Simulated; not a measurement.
Start of a relaxation of rock salt BaO, (001) cell:

```
CELL_PARAMETERS angstrom
      3.96687     0.00000     0.00000
      0.00000     3.96687     0.00000
      0.00000     0.00000     5.61000
ATOMIC_POSITIONS crystal
  Ba 0.00000 0.00000 0.00000
  O  0.50000 0.50000 0.00000
  Ba 0.50000 0.50000 0.50000
  O  0.00000 0.00000 0.50000
```

Computed with PBE (plane waves to 420 eV, PAW). Scalar-relativistic, without spin–orbit coupling. Its k-point mesh 8×8×6, Fermi–Dirac width 0.01 eV.

Held fixed: nothing of the cell; free forces relaxed under 0.01 eV/Å.

What does it relax into, and how much energy is released?

The energy falls by 0.007 eV, and the end has space group Fm-3m, which the start had and the run cannot lower.

```
CELL_PARAMETERS angstrom
      3.94120     0.00000     0.00000
      0.00000     3.94120     0.00000
      0.00000     0.00000     5.57372
ATOMIC_POSITIONS crystal
  Ba 0.00000 0.00000 0.00000
  O  0.50000 0.50000 0.00000
  Ba 0.50000 0.50000 0.50000
  O  0.00000 0.00000 0.50000
```
